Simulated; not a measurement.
# Defect calculation: Si vacancy (V_Si) in an ordered model of ordered Si6Ge2 alloy

These are PBE, PAW (plane waves to 420 eV) values and carry that method's errors. A 2×2×2 supercell of 64 sites was used; the energies come from a 2×2×2 shifted sampling of its zone. Site at the start: the Si(2,4-fold) site. Finite-size correction: monopole term and site-potential alignment. Dielectric constants: PBE linear response of the host. Host gap at this level: 0.38 eV. A cell of this size leaves errors of a few tenths of an eV. PBE underestimates the host's gap, which shifts levels and can delocalise carriers. Spin–orbit coupling is left out. Each state is the lowest found from its start.

| charge | moment (μB) | largest move off a lattice site (Å) | image correction with alignment (eV) | above the lowest spin state (eV) |
|---|---|---|---|---|
| +2† | not spin-polarised | 0.20 | 0.00 | 0.00 |
| +1† | 1.0 | 0.18 | -0.11 | 0.00 |
| 0† | not spin-polarised | 0.30 | 0.00 | 0.00 |
| 0† | 0.0 | 0.29 | 0.00 | 0.00 |
| −1† | 1.0 | 0.36 | 0.31 | 0.00 |
| −1† | 1.0 | 0.36 | 0.31 | 0.00 |

† Not settled in this cell, so no level is given: charge +2: no spin-polarised start tried, level within 0.1 eV of a band edge or past it; charge +1: a level filled in part, carriers not clearly localised, level within 0.1 eV of a band edge or past it; charge 0: carriers not clearly localised; charge −1: carriers not clearly localised, level within 0.1 eV of a band edge or past it.

Starting moments that weren't kept: charge 0 began with 2 μB and ended with 0.0; charge −1 began with 3 μB and ended with 1.0.

Flagged in the runs: a host whose relaxation on this sampling wasn't shown to rest, a strain field that reaches the edge of the cell.

All states together cost about 110 core-minutes (a rough figure).
